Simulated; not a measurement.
The reference is Y in the hcp (Mg type) structure (space group P6_3/mmc, No. 194; a = 3.6523 Å, c = 5.7029 Å; relaxed with 0.1 eV smearing). Axes: x lies along a and z along c of the hexagonal cell.

Calculations: PBE (PAW; 420 eV plane waves; no spin-orbit coupling).

For the base:

The shortest interatomic distance comes out as 3.546 Å.

One thing is altered: uniaxial strain ε_xx = +1.50 %, all other strain components held at zero; the atoms relax in the strained cell.

### Question
Predict the new stress.

### Answer
The stress (xx, yy, zz, yz, xz, xy; compression positive) comes out as (-1.1, -0.4, -0.3, 0.0, 0.0, 0.0) GPa.

### Question
Estimate the effect on the largest internal atomic displacement.

### Answer
The largest internal atomic displacement amounts to 0.011 Å.

### Question
Predict the new energy relative to the base.

### Answer
The energy goes up by 1.7 meV/atom.

### Question
What happens to the shortest interatomic distance?

### Answer
The shortest interatomic distance goes up by 0.008 Å to 3.554 Å.

No phonon test of stability was made. All final runs are without spin polarisation.
